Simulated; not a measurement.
**OH on the 1x1 (110) surface of zinc-blende InP (cut with top plane In + P), one in a 2x1 cell, started at the site 'top In'**

Host crystal: zinc-blende InP, with a band gap (PBE, scalar-relativistic without spin-orbit coupling).

The numbers are results of r2SCAN, at the PBE geometry and the start's symmetry (plane waves to 500 eV, PAW), not measurements.

Model: 22-atom slab, 8.9 Å thick at the start under the adsorbate (thin: gaps and levels are the slab's own), 3x4x1 mesh, Fermi-Dirac 0.01 eV, dipole correction, single point; no symmetry held, on the structure that PBE left; spin-polarised, ending with about 1.0 μB a cell; orders that need a larger cell were not tried, no spin-orbit, no U, no dispersion correction. The program's check for a lower electronic state was not made. It is one chosen start, not shown to be the lowest state of the adsorbate.

```
Quantity                                                                                                                                          Value
--------------------------------------------------------------------------------------  ---------------------------------------------------------------
adsorption energy against H2O(g) − ½ H2(g) at the same level                                                                                    0.77 eV
change of the step from the bottom to the top vacuum level, against the clean slab                                                             0.038 eV
height of the binding atom over the mean of the host atoms within 0.3 Å of the top one                                                          1.290 Å
magnetic moment of the cell                                                                                                                     1.00 μB
nearest host atoms of the binding atom                                                                           In at 2.04 Å, P at 3.56 Å, P at 3.76 Å
note                                                                                    in the relaxation the adsorbate left its starting site by 1.8 Å
```

A negative adsorption energy means that the adsorbate is more stable on the surface than in its reference.
